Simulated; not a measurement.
## One structure in several materials: (100) film, 5 layers, bare

Computed with PBE (plane waves to 420 eV, PAW).

Model cells with vacuum, each cut from its own PBE crystal and relaxed in the symmetry of the start; in-plane lattice held, smallest surface cell. Spin was allowed only where a name says so.

Scalar-relativistic, no spin-orbit coupling.

| material | gap (eV) |
|---|---|
| KBr (rock salt) | (withheld) |
| LiH (rock salt) | (withheld) |
| SrO (rock salt) | 2.46 |
| CaO (rock salt) | 2.93 |
| NaF (rock salt) | 5.65 |
| PbSe (rock salt) | 0.76 |
| NaCl (rock salt) | 4.97 |
| AgCl (rock salt) | 1.02 |
| PbS (rock salt) | 0.87 |

Q: Complete the blanks.

A: 
- KBr (rock salt), gap (eV): 4.32
- LiH (rock salt), gap (eV): 2.36
